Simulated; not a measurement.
Input and output of a self-consistent single point for Ge₃Rh (I4/mmm, 4 atoms in the cell) (unnamed code).

Computed with PBEsol, PAW files made with PBE (plane waves; the unnamed code).

```yaml
crystal:
  lattice:
    - [-2.12256, 2.12256, 3.73766]
    - [2.12256, -2.12256, 3.73766]
    - [2.12256, 2.12256, -3.73766]
  atoms:
    - { symbol: Ge, position: [0.75000, 0.25000, 0.50000] }
    - { symbol: Ge, position: [0.25000, 0.75000, 0.50000] }
    - { symbol: Ge, position: [0.50000, 0.50000, 0.00000] }
    - { symbol: Rh, position: [0.00000, 0.00000, 0.00000] }
```

Reference input (self-consistent single point, DFT, LDA (PW92), plane waves, PAW files made with PBE): kpoints.mp_grid.grid = 8 8 8; hamiltonian.xc = lda; hamiltonian.pseudopotentials = {kind: paw} (the program's default PAW files); scf.occupations.method = gaussian; scf.occupations.width = 0.05 eV. This run's input differs from it in these lines:

Unnamed-code input:
```diff
@@ -13,3 +13,3 @@
 hamiltonian:
-  xc: lda
+  xc: pbesol
   pseudopotentials: { paw: { folder: ./paw }, kind: paw }
```

Output (repeated stretches shortened):

```
SCF iter   1: F=—  HF=-19100.468595 eV  |F-HF|=—  |Δ(HF+E_count)|=         —  Δρ=1.11e-1  dr2=1.30e1  ethr=3.10e-3  ⟨swp⟩=5.3  Hψ=7243  notcnv=0  defer=1
all-band conjugate gradients solve this SCF's bands
preconditioner: auto → Kerker (q_TF=auto, 2.669 Å⁻¹)
SCF iter   2: F=—  HF=-19099.330295 eV  |F-HF|=—  |Δ(HF+E_count)|=    1.14e0  Δρ=4.95e-2  dr2=2.86e0  ethr=3.10e-3  ⟨swp⟩=2.0  Hψ=3148  notcnv=0  defer=92
   [... lines left out ...]
SCF iter   6: F=—  HF=-19099.022432 eV  |F-HF|=—  |Δ(HF+E_count)|=   1.59e-4  Δρ=3.05e-4  dr2=1.24e-4  ethr=5.72e-7  ⟨swp⟩=2.0  Hψ=2542  notcnv=0  defer=93
SCF iter   7: F=—  HF=-19099.022392 eV  |F-HF|=—  |Δ(HF+E_count)|=   4.01e-5  Δρ=8.83e-5  dr2=1.16e-5  ethr=2.11e-7  ⟨swp⟩=2.0  Hψ=3400  notcnv=0  defer=93
SCF iter   8: F=—  HF=-19099.022388 eV  |F-HF|=—  |Δ(HF+E_count)|=   3.93e-6  Δρ=1.78e-5  dr2=3.96e-7  ethr=1.96e-8  ⟨swp⟩=2.0  Hψ=3514  notcnv=0  defer=93
SCF iter   9: F=-19099.022388 eV  HF=-19099.022388 eV  |F-HF|=5.76e-8  |Δ(HF+E_count)|=   1.21e-7  Δρ=5.69e-6  dr2=2.21e-8  ethr=1.69e-10  ⟨swp⟩=8.6  Hψ=9015  notcnv=0
SCF 1 converged in 9 iterations: F = -19099.022388 eV  dr2 = 2.21e-8
Free energy (F): -19099.022388 eV
Internal energy: -19099.020067 eV  (E = F + TS)
E sigma→0 (E₀):  -19099.021228 eV
Entropy (-TS):   -0.002321 eV (-0.580 meV/atom)
Fermi energy:    13.785852 eV
--- Forces (eV/Å), atoms counted from 1 ---
  atom   1  Ge     0.00000000     0.00000000     0.00000000
   [... zero for the other atoms too ...]
--- Stress (GPa, compression-positive) ---
       -5.168697      -0.000000       0.000000
       -0.000000      -5.168697       0.000000
        0.000000       0.000000      -7.534180
  P = ⅓ Tr σ = -5.9572 GPa (-59.572 kbar)
  The stress holds the Pulay correction. Without it, at fixed plane waves, as pw.x and ABINIT print it: P = -6.0038 GPa
```

The run converged in 9 iterations. Against the reference run the pressure goes from -8.52 to -5.96 GPa.

The starting cell comes from a database of computed structures (which also holds hypothetical and non-ambient phases and stackings), without a prior relaxation at this level. Spin polarisation is off. With a pressure of about -6 GPa the cell is away from its equilibrium volume at this level. The unnamed code's pressure includes its estimate of the finite-basis (Pulay) stress.
